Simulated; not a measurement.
The (113) surface of germanium, 1 pair of surface atoms bonded, Cl on both atoms of one pair (paired Ge at depth 0.0 Å), H elsewhere (bottom of the slab: built like the top, H on every dangling bond, free)

Computed with PBE (plane waves to 420 eV, PAW).

Slab: 36 atoms, 14.4 Å thick at the start with caps and adatoms; k 4x4x1, smearing 0.025 eV, dipole-corrected; 4 atoms held, the rest relaxed; no symmetry held; no spin, no spin-orbit, no U. It is one candidate, not shown to be the stable structure of the face.

| Quantity | Value |
|---|---|
| gap of the slab on its k-mesh | 0.77 eV |
| highest filled level below the top vacuum level | 5.74 eV |
| energy released by relaxation | 0.79 eV |
| cost | about 30 core-minutes (a rough figure) |
